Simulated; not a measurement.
A periodic cell of GaAs (zinc blende) whose third vector is tilted, so that it holds one planar fault; atoms relaxed along the normal.

```xyz
12
Lattice="4.0626 0.0000 0.0000 0.0000 4.0626 0.0000 1.6927 0.0000 17.2360" Properties=species:S:1:pos:R:3 pbc="T T T"
Ga     0.0000     0.0000    16.6700
As     0.0000     2.0313     0.6131
Ga     2.0313     2.0313     2.1817
As     2.0313     0.0000     3.6326
Ga     0.0000     0.0000     5.0535
As     0.0000     2.0313     6.4792
Ga     2.0313     2.0313     7.9006
As     2.0313     0.0000     9.3237
Ga     0.0000     0.0000    10.7470
As     0.0000     2.0313    12.1697
Ga     2.0313     2.0313    13.5973
As     2.0313     0.0000    15.0477
```

k-points: Γ-centred 7×7×2 mesh; occupations: Fermi-Dirac, 0.050 eV; spin polarisation not allowed. No spin-orbit coupling.

Question: By how much is the crystal slipped, and what fault energy does PBE give against the unslipped cell?

Answer: On the {100} plane the upper crystal moved by 5/12 of 1/2<110>, a shift of (1.69, 0.00) Å; the fault energy is 1660 mJ/m² at the held height of the stack.
